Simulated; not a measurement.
The reference is Ir in the fcc (Cu type) structure (space group Fm-3m, No. 225; a = 3.8716 Å; relaxed with 0.1 eV smearing). Axes: x, y, z lie along the cube axes.

All numbers come from PBE, spin-orbit coupling left out.

Base values:

The pressure is 0.0 GPa and the shortest interatomic distance is 2.738 Å.

It is then changed as follows: tensor shear ε_xy = +0.29 % (engineering shear γ = 0.0058); the atoms relax in the strained cell.

### Question
Predict the new energy relative to the base, pressure and shortest interatomic distance.

### Answer
The energy goes up by 0.4 meV/atom; the pressure (mean of the normal stresses, compression positive) stays 0.0 GPa; the shortest interatomic distance shrinks by 0.008 Å, from 2.738 Å to 2.730 Å.

Stability against distortions was not tested. The final runs are not spin-polarised.
